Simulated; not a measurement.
Take GaN in the wurtzite structure (space group P6_3mc, No. 186) as the base.

```yaml
crystal:
  lattice:
    - [3.18330, 0.00000, 0.00000]
    - [-1.59165, 2.75682, 0.00000]
    - [0.00000, 0.00000, 5.18388]
  atoms:
    - { symbol: Ga, position: [0.66667, 0.33333, 0.00099] }
    - { symbol: Ga, position: [0.33333, 0.66667, 0.50099] }
    - { symbol: N, position: [0.66667, 0.33333, 0.62421] }
    - { symbol: N, position: [0.33333, 0.66667, 0.12421] }
```

Computed with r2SCAN, scalar-relativistic without spin-orbit coupling, earlier PAW set.

For the base:

```
Property                         Value
-----------------------------  -------
Width of the top valence band  2.85 eV
Band gap                       2.35 eV
```

The change: full substitution Ga → Al, then cell and atoms are relaxed.

Tabulated Pauling electronegativity and covalent radius: Ga 1.81, 1.22 Å; Al 1.61, 1.21 Å.

Task: What happens to the width of the top valence band and band gap?

Result: The width of the top valence band shrinks by 0.44 eV, from 2.85 eV to 2.41 eV; the band gap goes up by 2.52 eV, from 2.35 eV to 4.87 eV.

Whether these cells are dynamically stable was not tested.
